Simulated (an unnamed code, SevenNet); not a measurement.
For LiNbO3 (R-3c, No. 167; start COD 2101178; high-temperature phase), the machine-learned potential SevenNet-0 (trained on PBE and PBE+U data) gives:

- lattice constant a: 5.273 Å
- c axis length: 13.900 Å

Problem. What does r²SCAN (unnamed code, PAW) give for the same quantities?

Solution. 
- lattice constant a: 5.184 Å (drops by 1.7 %)
- lattice parameter c: 13.689 Å (decreases by 1.5 %)

Changes are worked out from the printed values.

Unless a cell is named, each level is at its own relaxed cell (SevenNet-0 11.16, r²SCAN 10.62 Å³/atom).

Caveats: the relaxation could not lower the start's symmetry, so the cell can be a saddle point above a distorted one (SevenNet-0, r²SCAN). The unnamed code's density-functional and Hartree–Fock values are scalar-relativistic unless marked +SOC, with PAW data made under PBE.
